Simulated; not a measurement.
# Pressure series in Ag2S

Consider Ag$_{2}$S in the anti-fluorite structure (space group Fm-3m, No. 225; a = 6.236 Å; a model cell, its experimental status unchecked).

Cell and atoms are relaxed at each pressure.

Levels (PAW, earlier PAW set): PBE (420 eV, spin-orbit coupling left out); PBEsol (420 eV, without spin-orbit coupling).

The base cell above is that of PBE; each level relaxes its own structures.

| case | lattice parameter a, PBE | lattice parameter a, PBEsol |
|---|---|---|
| pressure −2 GPa | 6.308 Å | 6.144 Å |
| pressure −1 GPa | 6.271 Å | 6.116 Å |
| pressure 1.8 GPa | 6.182 Å | 6.049 Å |
| pressure 4.2 GPa | 6.120 Å | 5.999 Å |
| pressure 9 GPa | 6.019 Å | … |
| pressure 18 GPa | 5.880 Å | … |
| pressure 30 GPa | 5.746 Å | … |
| pressure 45 GPa | 5.622 Å | 5.565 Å |
| pressure 60 GPa | 5.527 Å | … |

Task: Some entries are withheld; estimate them.

Result: 
- pressure 9 GPa, lattice parameter a, PBEsol: 5.916 Å
- pressure 18 GPa, lattice parameter a, PBEsol: 5.796 Å
- pressure 30 GPa, lattice parameter a, PBEsol: 5.677 Å
- pressure 60 GPa, lattice parameter a, PBEsol: 5.477 Å

PBE lies above PBEsol in every row, by 0.050 Å to 0.164 Å. They put the cases in the same order.

Load acts through the strain it causes; cell and atoms are relaxed under it. Whether these cells are dynamically stable was not tested. No other phases were tried under pressure. All final runs are without spin polarisation. This is not the structure that Ag2S has at room temperature and ambient pressure.
